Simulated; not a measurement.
Consider C vacancy in ZrC (Fm-3m), neutral cell. The step: one C atom jumps into the vacancy from a nearby C site; the atom moves 3.30 Å along (0.00, 0.50, 0.50) of the unit cell; the moving atom starts with neighbours 4 Zr at 2.35, 2 Zr at 2.36 Å and ends with 4 Zr at 2.35, 2 Zr at 2.36 Å. A PBE band (plane-wave PAW, a 2×2×2 k-point mesh shifted by half a step, 64 host sites, 27 SCF runs with any check of the saddle's order, static, no finite-size correction) gives a forward barrier of 3.98 eV. The saddle point's order was not checked, and it lies on a symmetry element of the cell, where a band can be held. Forms of the defect that were not tried may lie lower.

Single points at the band's start and saddle point can refine it. Rough cost of one point, in units of the band's mean SCF on the same machine:

```tsv
Level	Cost of one point
PBE, a 3×3×3 k-point mesh shifted by half a step	about 4
r2SCAN at 500 eV, a 2×2×2 k-point mesh shifted by half a step	about 2
```

Problem. Which of these move the barrier by more than 0.1 eV, and how far does each move it?

Solution. PBE, a 3×3×3 k-point mesh shifted by half a step: +0.14 eV; r2SCAN at 500 eV, a 2×2×2 k-point mesh shifted by half a step: +0.36 eV. Each functional is compared with PBE at the same k-points.

The program is a first-principles code.
